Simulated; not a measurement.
A periodic model of liquid or glassy (it is in mid-quench) Ge54Se54: The frame is taken from the quench, at a set temperature of 585 K (mean kinetic temperature of the ramp that ends there 619 K), run with the CHGNet potential and a short-range wall. The volume is set by the preparation, not predicted. It is a model cell: composition and starting density were chosen by hand, and all elements were melted together. Levels lie close to the Fermi energy in this frame, and no moments were tried. The stretch lasted under a few ps.

```
CELL_PARAMETERS angstrom
     14.38063     0.00000     0.00000
      0.00000    14.38063     0.00000
      0.00000     0.00000    14.38063
ATOMIC_POSITIONS crystal
  Ge 0.49635 0.43499 0.33689
  Ge 0.98464 0.83801 0.52578
  Ge 0.74582 0.37547 0.82016
  Ge 0.24469 0.50152 0.91512
  Ge 0.36918 0.08696 0.39441
  Ge 0.06978 0.65774 0.65261
  Ge 0.10735 0.87122 0.63443
  Ge 0.84742 0.84853 0.99666
  Ge 0.56900 0.20132 0.36564
  Ge 0.37636 0.64246 0.49177
  Ge 0.85559 0.91844 0.68995
  Ge 0.66041 0.73396 0.56097
  Ge 0.13889 0.17991 0.11831
  Ge 0.57021 0.51573 0.06690
  Ge 0.29320 0.00300 0.81186
  Ge 0.56807 0.25682 0.68748
  Ge 0.63805 0.76499 0.04542
  Ge 0.79265 0.21142 0.83877
  Ge 0.70616 0.98394 0.20805
  Ge 0.57346 0.02823 0.08766
  Ge 0.05874 0.25888 0.75814
  Ge 0.17807 0.92256 0.07665
  Ge 0.24223 0.82332 0.25245
  Ge 0.01990 0.48465 0.61273
  Ge 0.09811 0.05728 0.93820
  Ge 0.62548 0.38238 0.94805
  Ge 0.68372 0.15199 0.93478
  Ge 0.36163 0.79210 0.72201
  Ge 0.73545 0.40776 0.43082
  Ge 0.07029 0.28663 0.51984
  Ge 0.49039 0.20592 0.94362
  Ge 0.87928 0.86524 0.15622
  Ge 0.42437 0.39276 0.04578
  Ge 0.77172 0.85540 0.40913
  Ge 0.85597 0.58002 0.44319
  Ge 0.48354 0.08222 0.24699
  Ge 0.69402 0.16778 0.10530
  Ge 0.67266 0.60897 0.30007
  Ge 0.31076 0.49896 0.37611
  Ge 0.97551 0.16869 0.00791
  Ge 0.38296 0.64388 0.96199
  Ge 0.36035 0.83684 0.00786
  Ge 0.92092 0.66813 0.10599
  Ge 0.87315 0.46413 0.07858
  Ge 0.60237 0.04097 0.35775
  Ge 0.64561 0.99467 0.57684
  Ge 0.20009 0.43903 0.11943
  Ge 0.92370 0.67166 0.29014
  Ge 0.88408 0.56871 0.89193
  Ge 0.10656 0.67339 0.44971
  Ge 0.14745 0.09034 0.55516
  Ge 0.18694 0.15243 0.33152
  Ge 0.35913 0.96498 0.18800
  Ge 0.24203 0.43947 0.61707
  Se 0.47979 0.71763 0.62110
  Se 0.85622 0.02842 0.23197
  Se 0.12924 0.42816 0.45645
  Se 0.86173 0.24553 0.09866
  Se 0.55648 0.06589 0.85631
  Se 0.12553 0.49544 0.75909
  Se 0.44160 0.24425 0.78744
  Se 0.03046 0.55668 0.97324
  Se 0.03667 0.79462 0.22945
  Se 0.09629 0.29767 0.22109
  Se 0.94390 0.30544 0.62348
  Se 0.11324 0.02632 0.71803
  Se 0.61461 0.55333 0.91589
  Se 0.50341 0.85511 0.14377
  Se 0.19419 0.23758 0.61173
  Se 0.40056 0.47707 0.53518
  Se 0.90119 0.73240 0.62762
  Se 0.69994 0.25283 0.47452
  Se 0.22246 0.66874 0.30381
  Se 0.85785 0.50061 0.75007
  Se 0.09237 0.04004 0.18840
  Se 0.01480 0.16595 0.42418
  Se 0.32685 0.01428 0.99702
  Se 0.36403 0.40911 0.20359
  Se 0.45836 0.80404 0.88862
  Se 0.90479 0.73423 0.88209
  Se 0.50932 0.08029 0.50722
  Se 0.29599 0.18661 0.18671
  Se 0.70898 0.45131 0.26817
  Se 0.60604 0.83963 0.42822
  Se 0.36651 0.55588 0.82305
  Se 0.62759 0.41169 0.69599
  Se 0.98161 0.31488 0.90298
  Se 0.90348 0.42978 0.42552
  Se 0.83602 0.00638 0.51350
  Se 0.07191 0.89609 0.95128
  Se 0.66993 0.55449 0.49162
  Se 0.37670 0.95718 0.67524
  Se 0.68923 0.88843 0.93334
  Se 0.22787 0.72874 0.00594
  Se 0.36822 0.86274 0.34063
  Se 0.98104 0.52412 0.20365
  Se 0.40814 0.27454 0.42515
  Se 0.86945 0.06505 0.90745
  Se 0.15714 0.76603 0.74996
  Se 0.71554 0.80658 0.22767
  Se 0.22247 0.32571 0.99050
  Se 0.54293 0.25058 0.17629
  Se 0.75600 0.59958 0.09123
  Se 0.66952 0.86921 0.68341
  Se 0.70702 0.16278 0.68098
  Se 0.46968 0.61352 0.34082
  Se 0.44488 0.60732 0.11238
  Se 0.24383 0.79683 0.52564
```

These are PBE, scalar-relativistic without spin-orbit coupling, PAW (unnamed code default set, large-core Se) (plane waves to 420 eV) values and carry that method's errors. Sampling: the zone centre alone; Fermi-Dirac width 0.05 eV; no spin polarisation. One k-point is coarse where levels lie close to the Fermi energy, as here: forces can move by some tenths of an eV/Å on a denser mesh.

Question: What static pressure (without the ions' kinetic part) does the frame have on this sampling and cutoff?

Answer: 1.67 GPa

Question: Give the forces on the atoms.

Answer: 
```
atom      Fx     Fy     Fz
-----  -----  -----  -----
Ge1     0.24  -0.15  -0.14
Ge2    -0.62  -0.11  -1.49
Ge3     0.13   1.05  -0.91
Ge4    -1.85  -0.56   0.81
Ge5    -0.16   0.67  -0.06
Ge6    -0.01   0.26  -0.05
Ge7     1.44   0.52   0.15
Ge8    -0.51   0.18  -2.78
Ge9    -0.27   2.56   0.73
Ge10    0.23   1.23   0.44
Ge11   -0.62  -0.29  -0.81
Ge12   -0.67   0.64   0.38
Ge13    1.04   0.58  -1.31
Ge14    1.23  -0.93   0.86
Ge15   -0.64   0.37  -0.37
Ge16    0.33   0.01  -1.02
Ge17   -0.22   0.12  -0.05
Ge18    1.81   0.13  -2.34
Ge19   -1.35  -0.13   0.31
Ge20   -0.52  -1.05   0.22
Ge21   -0.47  -0.04   0.50
Ge22    0.63  -0.09   1.16
Ge23   -0.99   0.16  -0.62
Ge24   -0.86  -0.52   0.12
Ge25    0.34   0.49  -0.87
Ge26   -0.27  -0.06   0.08
Ge27   -2.01  -1.03   0.72
Ge28   -0.42  -0.11  -0.06
Ge29   -0.25  -0.26  -0.47
Ge30   -0.56  -0.44  -0.70
Ge31    0.22  -0.14  -0.08
Ge32    0.78   0.26   2.67
Ge33   -0.15  -0.43  -0.04
Ge34    0.84   0.05   0.13
Ge35   -0.37   2.07   0.67
Ge36   -1.11  -0.11  -1.56
Ge37    0.51   0.20   0.83
Ge38   -0.01   0.60   0.60
Ge39   -0.27   0.22  -0.31
Ge40   -0.19   0.35  -0.78
Ge41   -0.30   1.03  -0.27
Ge42   -0.45   1.38   1.46
Ge43    0.38  -0.48  -0.47
Ge44    0.08  -0.28  -0.33
Ge45    0.99  -1.92   0.16
Ge46    1.42   0.37  -0.45
Ge47   -0.54  -0.31   0.31
Ge48    0.10  -0.28   0.27
Ge49   -0.17   0.11   1.33
Ge50    0.66   0.75   0.15
Ge51   -0.22  -1.29  -0.75
Ge52    0.11   0.21  -0.95
Ge53    0.27   0.50  -0.12
Ge54    0.04  -0.71  -0.14
Se55    0.91  -0.55  -0.64
Se56    1.23  -0.34  -0.17
Se57    0.43   0.93   0.34
Se58   -1.07   0.54   0.67
Se59    0.53  -0.11   0.94
Se60    0.12   0.04  -0.42
Se61   -1.40   0.39   0.00
Se62    0.10  -0.16   0.41
Se63   -0.32   0.39  -0.06
Se64   -0.33   1.33   0.81
Se65    0.12   0.39   0.89
Se66   -0.08  -0.28  -0.23
Se67   -0.24   0.16  -1.06
Se68   -0.13   0.33  -0.45
Se69    1.60   0.74   0.41
Se70   -0.22  -0.39   0.41
Se71   -0.35   0.08   0.24
Se72   -0.22   0.40  -0.37
Se73   -0.60  -1.30   0.41
Se74   -0.20  -0.45  -0.93
Se75   -0.32  -1.16   0.90
Se76    0.11  -0.22   0.32
Se77   -0.03  -0.38   0.51
Se78   -0.18  -0.34   0.41
Se79    0.98  -0.95  -1.15
Se80   -0.13   1.06  -0.35
Se81   -0.82   0.19   0.06
Se82    0.55  -0.82  -0.01
Se83   -0.17  -1.17  -0.40
Se84   -0.44   0.30   0.49
Se85    1.10  -0.16  -0.72
Se86    0.51   0.01   0.59
Se87   -0.11  -0.48  -0.06
Se88    0.12  -1.34  -0.17
Se89   -0.38  -1.13   0.65
Se90   -0.91  -0.08  -0.47
Se91    0.49  -0.56  -0.17
Se92    0.27   0.12   0.07
Se93    0.29  -0.28   0.88
Se94    0.79  -0.70  -0.17
Se95    0.74   0.75   0.91
Se96    0.11   0.42   0.59
Se97    0.58  -0.77  -0.27
Se98   -0.39   0.02  -0.16
Se99   -0.31  -0.27   1.33
Se100   0.74   0.41  -0.90
Se101   0.84   0.38  -0.26
Se102   0.39  -0.12   0.25
Se103   0.09   0.12   0.19
Se104   0.57  -0.53   1.01
Se105   0.39  -0.61   0.54
Se106   0.08  -0.11  -0.37
Se107  -1.08   1.09  -0.03
Se108  -1.08  -0.14  -0.02
```
(forces in eV/Å)
